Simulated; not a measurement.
A frame of ab initio MD of a melt of zirconia (Zr37O74) on one leg of its quench (3041 K at the leg's start), 962 fs into this leg, kinetic temperature 2641 K, at a set volume. The leg lasts 1.0 ps and starts with fresh velocities, so the frame isn't in equilibrium. It is a model cell: composition and starting density were chosen by hand, and all elements were melted together.

```yaml
crystal:
  lattice:
    - [11.42840, 0.00000, 0.00000]
    - [0.00000, 11.42840, 0.00000]
    - [0.00000, 0.00000, 11.42840]
  atoms:
    - { symbol: Zr, position: [0.56573, 0.77705, 0.66614] }
    - { symbol: Zr, position: [0.41891, 0.31275, 0.35508] }
    - { symbol: Zr, position: [0.20084, 0.09966, 0.24225] }
    - { symbol: Zr, position: [0.64806, 0.86400, 0.40538] }
    - { symbol: Zr, position: [0.01375, 0.59536, 0.32997] }
    - { symbol: Zr, position: [0.99280, 0.51319, 0.99882] }
    - { symbol: Zr, position: [0.93179, 0.25624, 0.14835] }
    - { symbol: Zr, position: [0.81543, 0.65001, 0.64513] }
    - { symbol: Zr, position: [0.63060, 0.37714, 0.22024] }
    - { symbol: Zr, position: [0.46756, 0.32537, 0.65501] }
    - { symbol: Zr, position: [0.74690, 0.02756, 0.14807] }
    - { symbol: Zr, position: [0.37635, 0.02647, 0.50974] }
    - { symbol: Zr, position: [0.08862, 0.46832, 0.62669] }
    - { symbol: Zr, position: [0.96279, 0.90738, 0.37176] }
    - { symbol: Zr, position: [0.72750, 0.66083, 0.18813] }
    - { symbol: Zr, position: [0.51421, 0.57634, 0.44543] }
    - { symbol: Zr, position: [0.23363, 0.45584, 0.20393] }
    - { symbol: Zr, position: [0.98105, 0.23584, 0.48591] }
    - { symbol: Zr, position: [0.71152, 0.82108, 0.90369] }
    - { symbol: Zr, position: [0.50230, 0.22499, 0.00438] }
    - { symbol: Zr, position: [0.83124, 0.94528, 0.62829] }
    - { symbol: Zr, position: [0.62003, 0.51942, 0.89415] }
    - { symbol: Zr, position: [0.25406, 0.77151, 0.61198] }
    - { symbol: Zr, position: [0.85289, 0.32961, 0.81554] }
    - { symbol: Zr, position: [0.64497, 0.10807, 0.77056] }
    - { symbol: Zr, position: [0.04968, 0.76516, 0.83226] }
    - { symbol: Zr, position: [0.66472, 0.16814, 0.41091] }
    - { symbol: Zr, position: [0.35145, 0.96442, 0.82160] }
    - { symbol: Zr, position: [0.27303, 0.46017, 0.87555] }
    - { symbol: Zr, position: [0.91805, 0.05239, 0.89383] }
    - { symbol: Zr, position: [0.06912, 0.85226, 0.10359] }
    - { symbol: Zr, position: [0.49134, 0.92429, 0.13410] }
    - { symbol: Zr, position: [0.11702, 0.12790, 0.70288] }
    - { symbol: Zr, position: [0.74785, 0.39585, 0.55512] }
    - { symbol: Zr, position: [0.35033, 0.76818, 0.98171] }
    - { symbol: Zr, position: [0.23072, 0.17219, 0.98568] }
    - { symbol: Zr, position: [0.30281, 0.79243, 0.30074] }
    - { symbol: O, position: [0.71089, 0.19601, 0.25075] }
    - { symbol: O, position: [0.28729, 0.40781, 0.72256] }
    - { symbol: O, position: [0.22480, 0.98486, 0.63438] }
    - { symbol: O, position: [0.09697, 0.96109, 0.25332] }
    - { symbol: O, position: [0.35428, 0.30509, 0.93630] }
    - { symbol: O, position: [0.72384, 0.85417, 0.09775] }
    - { symbol: O, position: [0.41721, 0.85157, 0.68926] }
    - { symbol: O, position: [0.08552, 0.47016, 0.82183] }
    - { symbol: O, position: [0.06025, 0.47198, 0.22686] }
    - { symbol: O, position: [0.96336, 0.80899, 0.50423] }
    - { symbol: O, position: [0.37831, 0.62068, 0.90002] }
    - { symbol: O, position: [0.16718, 0.68896, 0.73187] }
    - { symbol: O, position: [0.10936, 0.24891, 0.59398] }
    - { symbol: O, position: [0.46677, 0.64175, 0.60613] }
    - { symbol: O, position: [0.51276, 0.76488, 0.87437] }
    - { symbol: O, position: [0.51718, 0.10695, 0.86168] }
    - { symbol: O, position: [0.91561, 0.83822, 0.99039] }
    - { symbol: O, position: [0.49400, 0.28535, 0.17284] }
    - { symbol: O, position: [0.88627, 0.56891, 0.11029] }
    - { symbol: O, position: [0.84059, 0.81640, 0.74747] }
    - { symbol: O, position: [0.03645, 0.18798, 0.84176] }
    - { symbol: O, position: [0.26093, 0.11075, 0.42174] }
    - { symbol: O, position: [0.39024, 0.16580, 0.64002] }
    - { symbol: O, position: [0.69089, 0.62267, 0.99475] }
    - { symbol: O, position: [0.82627, 0.49323, 0.88120] }
    - { symbol: O, position: [0.95275, 0.59939, 0.48993] }
    - { symbol: O, position: [0.25766, 0.84310, 0.86222] }
    - { symbol: O, position: [0.66598, 0.64169, 0.77630] }
    - { symbol: O, position: [0.34466, 0.96903, 0.22906] }
    - { symbol: O, position: [0.81375, 0.25703, 0.44907] }
    - { symbol: O, position: [0.74191, 0.98928, 0.90834] }
    - { symbol: O, position: [0.62843, 0.54307, 0.25971] }
    - { symbol: O, position: [0.48483, 0.14129, 0.41464] }
    - { symbol: O, position: [0.51567, 0.86797, 0.51851] }
    - { symbol: O, position: [0.97987, 0.75121, 0.23325] }
    - { symbol: O, position: [0.21476, 0.77553, 0.08880] }
    - { symbol: O, position: [0.43334, 0.74000, 0.12482] }
    - { symbol: O, position: [0.74943, 0.72334, 0.35501] }
    - { symbol: O, position: [0.80673, 0.36972, 0.20776] }
    - { symbol: O, position: [0.39365, 0.48424, 0.27629] }
    - { symbol: O, position: [0.25145, 0.31137, 0.28841] }
    - { symbol: O, position: [0.98759, 0.07962, 0.57799] }
    - { symbol: O, position: [0.93030, 0.37714, 0.61333] }
    - { symbol: O, position: [0.60780, 0.38083, 0.00544] }
    - { symbol: O, position: [0.82095, 0.96361, 0.28952] }
    - { symbol: O, position: [0.62316, 0.99064, 0.30985] }
    - { symbol: O, position: [0.62523, 0.21929, 0.63193] }
    - { symbol: O, position: [0.81952, 0.10518, 0.72948] }
    - { symbol: O, position: [0.43821, 0.69897, 0.36198] }
    - { symbol: O, position: [0.72955, 0.00349, 0.49589] }
    - { symbol: O, position: [0.12162, 0.01083, 0.05723] }
    - { symbol: O, position: [0.26271, 0.09143, 0.83732] }
    - { symbol: O, position: [0.18796, 0.66758, 0.27235] }
    - { symbol: O, position: [0.40532, 0.94905, 0.99191] }
    - { symbol: O, position: [0.02368, 0.94433, 0.80839] }
    - { symbol: O, position: [0.64517, 0.94132, 0.72856] }
    - { symbol: O, position: [0.58406, 0.37519, 0.42600] }
    - { symbol: O, position: [0.20199, 0.82734, 0.44992] }
    - { symbol: O, position: [0.04916, 0.68278, 0.96869] }
    - { symbol: O, position: [0.95857, 0.16610, 0.31200] }
    - { symbol: O, position: [0.92874, 0.34212, 0.98807] }
    - { symbol: O, position: [0.74186, 0.25128, 0.88143] }
    - { symbol: O, position: [0.89323, 0.09892, 0.07292] }
    - { symbol: O, position: [0.13128, 0.22108, 0.14434] }
    - { symbol: O, position: [0.20965, 0.49726, 0.03910] }
    - { symbol: O, position: [0.72002, 0.80558, 0.56361] }
    - { symbol: O, position: [0.14500, 0.53372, 0.48660] }
    - { symbol: O, position: [0.71095, 0.40460, 0.71872] }
    - { symbol: O, position: [0.59226, 0.07102, 0.10836] }
    - { symbol: O, position: [0.67273, 0.54666, 0.54211] }
    - { symbol: O, position: [0.34320, 0.14522, 0.09941] }
    - { symbol: O, position: [0.94747, 0.62169, 0.74220] }
    - { symbol: O, position: [0.38346, 0.39101, 0.52816] }
    - { symbol: O, position: [0.50663, 0.39853, 0.82027] }
```

All values below come from PBE, scalar-relativistic without spin-orbit coupling (plane waves to 420 eV, PAW). Sampling: the zone centre alone; Fermi-Dirac width 0.1 eV; no spin polarisation.

Problem. Give the forces on the atoms.

Solution. 
```
atom     Fx     Fy     Fz
----  -----  -----  -----
Zr1    0.34  -1.02   2.60
Zr2   -4.04  -0.09   1.12
Zr3    0.98  -0.37   0.56
Zr4    1.98  -1.64   1.59
Zr5    1.44   3.73   0.61
Zr6   -0.84  -0.27  -1.77
Zr7    0.09   0.66   1.13
Zr8    0.81   1.42   0.24
Zr9    4.15  -0.12  -3.00
Zr10  -0.98  -0.74   3.44
Zr11   1.75  -1.03   0.83
Zr12  -0.74   2.68   2.19
Zr13   0.49   0.81   2.19
Zr14   0.82  -0.33  -2.58
Zr15   3.09   0.42  -3.00
Zr16  -0.67  -2.39   0.81
Zr17   0.40   2.67   0.28
Zr18  -1.18  -3.18  -2.58
Zr19   0.18  -2.10   0.49
Zr20   0.69   2.26  -0.21
Zr21   0.13   0.58   0.31
Zr22   0.14  -2.40  -2.57
Zr23   1.76   1.49   0.15
Zr24   4.09   4.54  -0.76
Zr25   4.01   0.81  -2.39
Zr26  -3.43   0.76  -1.68
Zr27  -0.18  -3.83   0.31
Zr28   6.45  -1.16  -3.57
Zr29   2.11   2.74   0.11
Zr30  -0.46  -1.76   0.89
Zr31  -2.98  -0.45  -0.80
Zr32  -0.21   0.74   1.02
Zr33   1.74  -4.25  -0.41
Zr34  -0.54  -1.33   0.97
Zr35   1.42  -5.34  -0.97
Zr36  -3.06   0.89   1.74
Zr37  -2.20  -2.11  -1.58
O38   -0.80  -0.59   0.27
O39   -0.94  -0.81  -2.77
O40    1.12  -1.43   0.31
O41   -0.47  -1.12   2.60
O42   -1.70  -1.21   1.21
O43   -2.76  -1.44   0.41
O44   -4.93   1.51  -0.08
O45    1.14  -0.70   0.44
O46   -0.47  -2.35  -0.28
O47   -1.31   2.22   1.37
O48   -1.92  -3.62  -0.35
O49    1.17  -0.31  -2.79
O50    2.60   4.15  -0.08
O51   -0.84  -0.60  -2.11
O52    3.15   3.25  -0.12
O53   -4.65   0.63   3.72
O54    0.59   2.02  -1.01
O55   -0.83  -0.20   2.26
O56   -2.13   1.72   2.54
O57   -0.05  -0.91   0.94
O58   -0.95   0.01   0.57
O59   -0.80  -0.61  -1.39
O60    0.13  -1.62  -0.60
O61    0.42   4.33   4.92
O62    0.45  -0.72   0.06
O63   -3.20  -1.80   0.99
O64   -4.97  -0.64  -1.62
O65    1.79   2.74  -3.76
O66    0.68  -1.80   1.20
O67   -1.35   1.19   1.55
O68    0.62   1.46   1.30
O69   -0.55   1.31   0.53
O70    0.40   1.26  -0.06
O71   -1.28   1.58  -2.63
O72   -0.65   1.00   2.31
O73    0.31   0.44   1.12
O74    2.77   2.67   3.80
O75   -1.16  -0.13  -2.18
O76    0.42   0.46  -0.28
O77    1.28  -0.91   1.54
O78    1.32  -2.13   1.58
O79   -1.02  -0.55  -0.99
O80   -0.76  -0.31  -0.60
O81   -0.45  -1.59   3.57
O82    2.18  -1.22   1.07
O83   -2.73   1.62  -2.83
O84   -0.19   0.75  -1.91
O85    2.70  -1.23   0.13
O86    0.19   1.57   0.04
O87    0.47   1.93   0.20
O88    1.41   1.67  -2.14
O89   -4.01   4.59  -0.39
O90    0.46  -1.51   1.09
O91    0.44  -0.19   0.42
O92    0.21   1.69  -0.96
O93   -0.14  -1.49  -0.91
O94    1.26  -1.26  -1.69
O95    2.34  -0.37   0.71
O96    1.18  -1.36   1.58
O97    2.24   1.12   1.02
O98    1.85  -1.29   1.93
O99   -4.25  -4.79   2.23
O100  -0.28   0.98  -0.44
O101  -1.89   1.40  -2.38
O102  -1.46  -1.00   0.64
O103   0.87  -2.14   1.47
O104   1.29  -0.46  -0.22
O105   0.93   0.54  -1.34
O106  -3.17   0.84  -2.48
O107   0.41   1.78  -0.89
O108   0.56  -0.46   0.20
O109   0.50   0.80  -0.96
O110   0.73   0.97  -3.77
O111  -1.11  -0.59  -2.55
```
(forces in eV/Å)
